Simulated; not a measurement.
Base system: Nb in the bcc (W type) structure (space group Im-3m, No. 229; a = 3.310 Å). Axes: x, y, z lie along the cube axes.

All numbers come from Kohn–Sham DFT with the PBE functional, run with PAW and 420 eV plane waves, spin-orbit coupling left out.

Strains are applied to the cell and any free atomic positions relax; under biaxial strain the out-of-plane vector relaxes too; under stress the whole cell relaxes.

One change was made to it. Results:

```csv
quantity,base,after
energy relative to the base (free energy F),0 meV/atom,+0.1 meV/atom
shortest interatomic distance,2.866 Å,2.867 Å
```

Problem. What was done to the base?
A. biaxial strain +3.81 %, plane normal [001], relaxed out of plane
B. uniaxial stress, 0.5 GPa tension along z
C. uniaxial strain ε_yy = +3.59 %
D. isotropic strain −1.37 %

Solution. B, uniaxial stress, 0.5 GPa tension along z. For comparison, the energy relative to the base in the other runs: biaxial strain +3.81 %, plane normal [001], relaxed out of plane gives +31 meV/atom; uniaxial strain ε_yy = +3.59 % gives +17 meV/atom; isotropic strain −1.37 % gives +17 meV/atom.

Without a gap, meshes like the base's 20×20×20 leave anisotropic stresses uncertain by several tenths of a GPa, and small strain energies with them. Beyond what the load breaks, stability against distortions was not tested. All final runs are without spin polarisation.
